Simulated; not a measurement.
Results of LDA (plane waves, PAW) for CaTiO3 (Pnma, No. 62).

Settings: plane-wave cutoff 520 eV, 6×6×6 k mesh, Fermi–Dirac smearing 0.01 eV, no spin polarisation, scalar-relativistic PAW data made under PBE.

The cell is scaled about its equilibrium volume:

Shape and atoms are relaxed at each volume.

```csv
V (Å³/atom),P (GPa),direct gap at Γ (eV)
10.253,8.98,2.494
10.467,4.25,2.465
10.680,0.00,2.435
10.894,-3.84,2.405
11.107,-7.29,2.372
```

A straight line through the gaps at Γ against ln V gives a volume deformation potential dE_g(Γ)/d ln V of -1.5 eV: the gap at Γ widens under compression.

Note: the relaxations kept the Pnma symmetry, that of the phase observed at room temperature. Distortions to lower symmetry in the expanded cells were not tried.

The program is a first-principles code.
